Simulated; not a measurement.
Worked example: self-consistent single point of Be (P1, 4 atoms in the cell) in the unnamed code.

Method: PBE, PAW files (plane waves; the unnamed code).

The change in words: atoms moved at random. Reference geometry:
```xyz
4
Lattice="2.3215 0.0000 0.0000 -1.1608 2.0105 0.0000 0.0000 0.0000 7.4696" Properties=species:S:1:pos:R:3 pbc="T T T"
Be     0.0000     0.0000     0.0000
Be     0.0000     0.0000     3.7348
Be     0.0000     1.3403     1.8674
Be     1.1608     0.6702     5.6022
```

Reference input (self-consistent single point, DFT, PBE, plane waves, PAW files): kpoints.mp_grid.grid = 16 16 5; hamiltonian.xc = pbe; hamiltonian.pseudopotentials = {kind: paw} (the program's default PAW files); scf.occupations.method = gaussian; scf.occupations.width = 0.02 Ry. This run's input differs from it in these lines:

Unnamed-code input:
```diff
@@ -6,6 +6,6 @@
   atoms:
-    - { symbol: Be, position: [0.000000, 0.000000, 0.000000] }
-    - { symbol: Be, position: [0.000000, 0.000000, 0.500000] }
-    - { symbol: Be, position: [0.333333, 0.666667, 0.250000] }
-    - { symbol: Be, position: [0.666667, 0.333333, 0.750000] }
+    - { symbol: Be, position: [0.015875, 0.010040, -0.001946] }
+    - { symbol: Be, position: [-0.009116, -0.007908, 0.506897] }
+    - { symbol: Be, position: [0.312079, 0.652774, 0.252851] }
+    - { symbol: Be, position: [0.681163, 0.345095, 0.742198] }
 kpoints:
```

The program printed (abridged):

```
SCF iter   1: F=—  HF=-370.875632 eV  |F-HF|=—  |Δ(HF+E_count)|=         —  Δρ=1.31e-2  dr2=1.40e-1  ethr=3.10e-3  ⟨swp⟩=4.4  Hψ=35734  notcnv=0
all-band conjugate gradients solve this SCF's bands
preconditioner: auto → none
SCF iter   2: F=—  HF=-370.813168 eV  |F-HF|=—  |Δ(HF+E_count)|=   6.25e-2  Δρ=7.75e-3  dr2=4.57e-2  ethr=1.75e-3  ⟨swp⟩=1.0  Hψ=10272  notcnv=0
   [... lines left out ...]
SCF iter   5: F=—  HF=-370.791449 eV  |F-HF|=—  |Δ(HF+E_count)|=   7.37e-4  Δρ=2.17e-4  dr2=1.77e-4  ethr=2.46e-5  ⟨swp⟩=1.7  Hψ=5868  notcnv=0
SCF iter   6: F=—  HF=-370.791427 eV  |F-HF|=—  |Δ(HF+E_count)|=   2.21e-5  Δρ=9.69e-5  dr2=2.92e-5  ethr=2.22e-6  ⟨swp⟩=1.6  Hψ=5772  notcnv=0
SCF iter   7: F=—  HF=-370.791433 eV  |F-HF|=—  |Δ(HF+E_count)|=   5.67e-6  Δρ=2.98e-5  dr2=1.61e-6  ethr=3.65e-7  ⟨swp⟩=1.2  Hψ=5355  notcnv=0
SCF iter   8: F=-370.791433 eV  HF=-370.791433 eV  |F-HF|=2.63e-8  |Δ(HF+E_count)|=   2.38e-7  Δρ=6.57e-6  dr2=3.40e-8  ethr=1.25e-9  ⟨swp⟩=2.9  Hψ=17239  notcnv=0
SCF 1 converged in 8 iterations: F = -370.791433 eV  dr2 = 3.40e-8
Free energy (F): -370.791433 eV
Internal energy: -370.783460 eV  (E = F + TS)
E sigma→0 (E₀):  -370.787446 eV
Entropy (-TS):   -0.007973 eV (-1.993 meV/atom)
Fermi energy:    7.339782 eV
--- Forces (eV/Å), atoms counted from 1 ---
  atom   1  Be    -0.08980654    -0.06971377    -0.01287751
  atom   2  Be     0.03939480     0.07144277    -0.44584237
  atom   3  Be     0.09784511     0.07823412    -0.04613805
  atom   4  Be    -0.04743384    -0.07996336     0.50486928
--- Stress (GPa, compression-positive) ---
       -9.193571      -0.491080      -0.148806
       -0.491080      -8.253497      -0.182261
       -0.148806      -0.182261     -12.539480
  P = ⅓ Tr σ = -9.9955 GPa (-99.955 kbar)
  The stress holds the Pulay correction. Without it, at fixed plane waves, as pw.x and ABINIT print it: P = -10.0269 GPa
```

The run converged in 8 iterations. Against the reference run the free energy goes up by 8.0 meV/atom, the pressure goes from -10.32 to -10.00 GPa and the largest force goes from 0.000 to 0.513 eV/Å.

The starting cell was generated: these elements placed on a structure prototype, without a prior relaxation; it need not be a known phase or ordering of this composition. Its lattice was rescaled by a random factor within 2.5 % of one. For this run, on top of that: atoms moved at random. With a pressure of about -10 GPa the cell is away from its equilibrium volume at this level. The unnamed code's pressure includes its estimate of the finite-basis (Pulay) stress.
